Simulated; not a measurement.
## Point defect Se vacancy (V_Se) in monolayer 1H MoSe2

These are PBE, PAW (plane waves to 420 eV) values and carry that method's errors. Set-up: 48-site cell; 3×3×1 Γ-centred k-points; start: the Se site; finite-size errors of tenths of an eV.

Neighbours after relaxation, in Å: of the emptied site: Mo 2.54, Mo 2.54, Mo 2.54.

Formation energies E_f are those of the neutral cell. Chemical conditions: Mo-rich (Δμ(Se) = -1.02 eV; only phases computed here count, gases as isolated molecules at 0 K); Se-rich (Δμ(Se) = 0.00 eV; only phases computed here count, gases as isolated molecules at 0 K). Reference phases: Se: trigonal Se.

```tsv
charge	moment (μB)	point group	largest move off a lattice site (Å)	E_f, Mo-rich (eV)	E_f, Se-rich (eV)
0	not spin-polarised	C3v	0.13	1.60	2.63
```

Point groups are those of the whole cell at tolerances of 0.03 and 0.1 Å ("near" where only the looser one holds); none is given for unsettled states.

All states together cost about 60 core-minutes (a rough figure).
